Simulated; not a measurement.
Terminations of the (101) face of litharge SnO against the chemical potential of O. Δμ(O) runs from -2.63 eV (Sn-rich) to 0 (O-rich), a span set by the bulk's formation energy; reservoirs: ½ O2(g), beta tin. Values are surface energies in J/m², without vibrational terms. Labels give the top and bottom planes; other terminations than these are not in the comparison.

Method: PBE with D3(BJ) dispersion (plane waves to 420 eV, PAW).

Terminations: O / O (stoichiometric); 2 Sn / 2 Sn (excess 2 Sn).

Task: Which termination is lowest at each limit, and at what surface energy?

Result: Sn-rich: O / O (stoichiometric), 0.56 J/m²; O-rich: O / O (stoichiometric), 0.56 J/m².
